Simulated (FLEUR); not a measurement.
## Convergence study of the basis cutoff for Mo (Im-3m, 1 atom in the cell)

```
Mo
1.0
   -1.56713     1.56713     1.56713
    1.56713    -1.56713     1.56713
    1.56713     1.56713    -1.56713
Mo
1
Direct
  0.00000   0.00000   0.00000
```

Method of the run: LDA (Vosko-Wilk-Nusair), all-electron FLAPW (FLEUR), scalar-relativistic valence.

Base settings: Kmax = 4.2 1/bohr; GmaxXC = 14.7 1/bohr; xcFunctional = vwn; jspins = 1; l_soc = F; mode = hist; fermiSmearingEnergy = 0.00367493 Htr; mesh (inpgen div1-3) = 5 5 5; inpgen gamma flag = false; Gmax = 14.7 1/bohr.

Moved along: Gmax, GmaxXC.

The second cell is the first with its lattice scaled by 0.98.

The mesh stays at the base's, so the ladder's end is converged at best in this setting alone.

Only quantities that move along the ladder and can be compared are tabulated.

The starting cell has typed, rounded lattice constants, without a prior relaxation at this level. Its lattice was rescaled by up to half a per cent. Spin polarisation is off. Values depend on the basis (sphere radii, cutoffs, local orbitals), which need not be converged.

Steps (Kmax): 2.48 1/bohr; 2.66 1/bohr; 2.82 1/bohr; 2.97 1/bohr; 3.11 1/bohr; 3.25 1/bohr; 3.51 1/bohr; 3.76 1/bohr; 3.98 1/bohr; 4.2 1/bohr; 4.4 1/bohr; 4.6 1/bohr; 4.88 1/bohr; 5.14 1/bohr; 5.56 1/bohr.

Problem. What is the coarsest Kmax that holds the energy of the compressed cell less the first within 2 meV/atom of the last step, with all finer ones?

Solution. 4.2 1/bohr; the step before is off by 2.2 meV/atom.

Problem. What is the coarsest Kmax that holds the free energy within 1 meV/atom?

Solution. Not settled: the last two steps still differ by 0.57 meV/atom, over half the tolerance, so the ladder does not show it.

| Kmax | free energy less the last step's (meV/atom) | energy of the compressed cell less the first (meV/atom) |
|---|---|---|
| 2.48 1/bohr | 3606.43 | 166.99 |
| 2.66 1/bohr | 1881.90 | -126.89 |
| 2.82 1/bohr | 899.69 | 29.17 |
| 2.97 1/bohr | 454.58 | 8.83 |
| 3.11 1/bohr | 257.09 | -16.55 |
| 3.25 1/bohr | 144.79 | 18.97 |
| 3.51 1/bohr | 60.54 | 3.77 |
| 3.76 1/bohr | 20.52 | 7.73 |
| 3.98 1/bohr | 9.98 | 5.79 |
| 4.2 1/bohr | 4.97 | 4.17 |
| 4.4 1/bohr | 2.89 | 4.20 |
| 4.6 1/bohr | 1.88 | 4.01 |
| 4.88 1/bohr | 1.12 | 3.84 |
| 5.14 1/bohr | 0.57 | 3.79 |
| 5.56 1/bohr | 0.00 | 3.58 |
